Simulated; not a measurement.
Ta: point defects

The parent structure is a 12-atom supercell of Ta in the bcc (W type) structure (space group Im-3m, No. 229; a = 3.320 Å) at its relaxed geometry.

One neutral defect a cell, atoms relaxed at fixed cell.

The values are results of an electronic-structure code, PBE, PAW, cutoff 420 eV, no spin-orbit coupling, not measurements.

```json
[
 {"case": "perfect supercell", "pressure": "-0.1 GPa", "largest displacement of a host atom from its site in the perfect cell": "–"},
 {"case": "H interstitial (started 1.75 Å from the nearest host atom)", "pressure": "?", "largest displacement of a host atom from its site in the perfect cell": "0.06 Å"},
 {"case": "V on a Ta site", "pressure": "?", "largest displacement of a host atom from its site in the perfect cell": "?"},
 {"case": "Hf on a Ta site, symmetric start", "pressure": "2.8 GPa", "largest displacement of a host atom from its site in the perfect cell": "0.04 Å"},
 {"case": "Al on a Ta site", "pressure": "-2.2 GPa", "largest displacement of a host atom from its site in the perfect cell": "0.04 Å"},
 {"case": "Re on a Ta site", "pressure": "?", "largest displacement of a host atom from its site in the perfect cell": "0.06 Å"}
]
```

Question: Some entries are withheld; estimate them.

Answer: 
- H interstitial (started 1.75 Å from the nearest host atom), pressure: 2.5 GPa
- V on a Ta site, pressure: -3.7 GPa
- V on a Ta site, largest displacement of a host atom from its site in the perfect cell: 0.05 Å
- Re on a Ta site, pressure: -4.2 GPa

The cell is small, so the values are those of an ordered compound at a high defect concentration; dilute-limit values will differ. Defects with a symmetric start kept the site's symmetry and may sit on a saddle; the others started slightly shaken. Seeded moments were not kept for V on a Ta site. Spin-polarised in the final run: V on a Ta site; the other runs are not. An odd electron count without spin: Ta12H and HfTa11.
